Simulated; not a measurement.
The reference is Se (space group P3_121, No. 152; made of chains).

```yaml
crystal:
  lattice:
    - [4.53455, 0.00000, 0.00000]
    - [-2.26727, 3.92703, 0.00000]
    - [0.00000, 0.00000, 5.04146]
  atoms:
    - { symbol: Se, position: [0.21814, 0.00000, 0.83333] }
    - { symbol: Se, position: [0.00000, 0.21814, 0.16667] }
    - { symbol: Se, position: [0.78186, 0.78186, 0.50000] }
```

Cartesian axes are those of the cell as printed.

Calculations: PBE (PAW; 420 eV plane waves; no spin-orbit coupling).

Strains are applied to the cell and any free atomic positions relax; under biaxial strain the out-of-plane vector relaxes too.

One change was made to it. Results:

The band gap rises by 0.25 eV (1.04 eV → 1.29 eV); the shortest interatomic distance decreases by 0.3 pm to 239.7 pm.

Task: Which change produced these results?
A) biaxial strain −0.57 %, plane normal [001], relaxed out of plane
B) tensor shear ε_yz = −3.70 %
C) strain tensor (xx, yy, zz, yz, xz, xy) = (+0.57, +0.23, −0.41, +0.42, −0.47, +0.54) %
D) isotropic strain +0.51 %
E) isotropic strain −1.42 %

Result: C, strain tensor (xx, yy, zz, yz, xz, xy) = (+0.57, +0.23, −0.41, +0.42, −0.47, +0.54) %. For comparison, the band gap in the other runs: biaxial strain −0.57 %, plane normal [001], relaxed out of plane gives 1.01 eV; tensor shear ε_yz = −3.70 % gives 0.94 eV; isotropic strain +0.51 % gives 1.02 eV; isotropic strain −1.42 % gives 1.09 eV.

No phonon test of stability was made. No dispersion term is included, though the crystal is made of layers, chains or molecules, so its spacings can come out too wide.
